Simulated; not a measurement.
For Sc3InN (Pm-3m, No. 221, 5 atoms in the cell; start mp-31055), LDA (PAW) gives:

| Property | Result |
|---|---|
| lattice parameter a | 4.369 Å |
| cohesive energy | 6.07 eV/atom |

What does PBE (PAW) give for the same quantities?


- lattice constant a: 4.470 Å (rises by 2.3 %)
- cohesive energy: 5.11 eV/atom (decreases by 0.96 eV/atom)

Changes are worked out from the printed values. The free Sc atom behind the cohesive energy was set to a moment of 3 μB in LDA but 1 μB (the measured ground state's spin) in PBE, so the change in cohesive energy also holds this change of atomic state.

Unless a cell is named, each level is at its own relaxed cell (LDA 16.68, PBE 17.86 Å³/atom).

Levels without +SOC leave out spin–orbit coupling, which shifts energies and cells of such heavy elements.

Caveats: the relaxation could not lower the start's symmetry, so the cell can be a saddle point above a distorted one (LDA, PBE). The program's density-functional and Hartree–Fock values are scalar-relativistic unless marked +SOC, with PAW data made under PBE.

A start named mp-… is a Materials Project structure, which need not be a measured phase.
